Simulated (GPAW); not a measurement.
One base run on LuBPd3 (Pm-3m, 5 atoms in the cell) and variants with one to three settings moved

```xyz
5
Lattice="4.2861 0.0000 0.0000 0.0000 4.2861 0.0000 0.0000 0.0000 4.2861" Properties=species:S:1:pos:R:3 pbc="T T T"
Lu     0.0000     0.0000     0.0000
B      2.1431     2.1431     2.1431
Pd     0.0000     2.1431     2.1431
Pd     2.1431     0.0000     2.1431
Pd     2.1431     2.1431     0.0000
```

Base run A: LDA (Perdew-Wang 92), GPAW PAW datasets LDA (gpaw-data 1.0.1) in GPAW, self-consistent single point.

Its settings: mode = pw; ecut = 950 eV; xc = LDA; kpts = 5 5 5; mesh shift (steps) = 0 0 0; occupations.name = methfessel-paxton; occupations.width = 0.2 eV; occupations.order = 0; nbands = -13; convergence.density = 1e-05 e/electron; convergence.energy = 1e-05 eV/electron; symmetry.symmorphic = false; symmetry.tolerance = 0.0005; maxiter = 120.

The starting cell comes from a database of computed structures (which also holds hypothetical and non-ambient phases and stackings), without a prior relaxation at this level. Spin-orbit coupling is off. Spin polarisation is off.

ΔF is the free energy per atom less that of run A. A dash stands where there is no value to compare (another energy zero or no entropy term, no result, no spin, no clean gap, or a mesh too coarse for one). Absolute energies have different zeros for different potentials, functionals, Hubbard and dispersion terms and are not compared across them.

| run | change | ΔF (meV/atom) | valence electrons |
|---|---|---|---|
| A | base | 0.00 | 76 |
| B | occupations.width: 0.2 eV → 0.002 eV | 7.7 | 76 |
| C | lattice scaled by 1.015 | 59.1 | 76 |
| D | convergence.density: 1e-05 e/electron → 5e-09 e/electron; convergence.energy: 1e-05 eV/electron → 1e-14 eV/electron; convergence.eigenstates: default → 1e-18 | 0.00 | 76 |
| E | setups: default → {Pd: 10} | – | 58 |
| F | mixer.beta: default → 0.2 | 0.00 | 76 |
| G | convergence.bands: default → -4 | 0.00 | 76 |
| H | mode: pw → fd; ecut: 950 eV → default; h: default → 0.18 Å [LDA (Perdew-Wang 92), real-space grid] | -24.1 | 76 |

Run C against A: The free energy goes up by 59.1 meV/atom.

Run B against A: The free energy rises by 7.7 meV/atom.

Run H against A: The free energy falls by 24.1 meV/atom. Functional, datasets and crystal are the same, so this is a numerical difference between the 0.18 Å grid and the plane waves, not a physical change.
